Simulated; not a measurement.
The reference is CaO in the rock salt structure (space group Fm-3m, No. 225; a = 4.831 Å). Axes: x, y, z lie along the cube axes.

Level of theory: PBE, spin-orbit coupling left out.

Before the change:

| Item | Value |
|---|---|
| Band gap | 3.66 eV |

Modification: biaxial strain +1.54 %, plane normal [110], relaxed out of plane (Cartesian); in-plane vectors clamped, the third vector and the atoms free.

Problem. Predict the new band gap, energy relative to the base and ratio −ε⊥/ε∥.

Solution. The band gap decreases by 0.06 eV to 3.60 eV; the energy increases by 4.7 meV/atom; the ratio −ε⊥/ε∥ amounts to 0.51.

A biaxial case was relaxed in a doubled cell and then solved in the primitive one. No phonon test of stability was made.
